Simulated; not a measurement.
Start of a relaxation of Pb-slab on GaS (a run towards one local minimum of the spacing) (layers strained to one cell):

```xyz
8
Lattice="3.5913 0.0000 0.0000 -1.7957 3.1102 0.0000 0.0000 0.0000 34.1310" Properties=species:S:1:pos:R:3 pbc="T T T"
S      1.7957     1.0367     9.0000
Ga     0.0000     2.0735    10.0900
Ga     0.0000     2.0735    12.5500
S      1.7957     1.0367    13.6400
Pb     0.0000     2.0735    16.5400
Pb     1.7957     1.0367    19.4037
Pb     0.0000     0.0000    22.2673
Pb     0.0000     2.0735    25.1310
```

The numbers are results of PBE (plane waves to 420 eV, PAW), not measurements. No spin–orbit coupling. Its k-point mesh 15×15×1, Fermi–Dirac width 0.05 eV. A dipole correction is on.

Without a dispersion term the force test is met over a range of spacings. Held fixed: the whole cell; x and y of atoms 7, 8 are held; free forces relaxed under 0.012 eV/Å.

What does it relax into, and how much energy is released?

The energy falls by 0.158 eV, and the end has space group P3m1, which the start had and the run cannot lower; the largest move of an atom within the cell is 0.706 Å (Pb5).

```xyz
8
Lattice="3.5913 0.0000 0.0000 -1.7957 3.1102 0.0000 0.0000 0.0000 34.1310" Properties=species:S:1:pos:R:3 pbc="T T T"
S      1.7957     1.0367     8.3245
Ga     0.0000     2.0735     9.4253
Ga     0.0000     2.0735    11.8954
S      1.7957     1.0367    12.9989
Pb     0.0000     2.0735    17.2455
Pb     1.7957     1.0367    20.0200
Pb     0.0000     0.0000    22.9694
Pb     0.0000     2.0735    25.7430
```
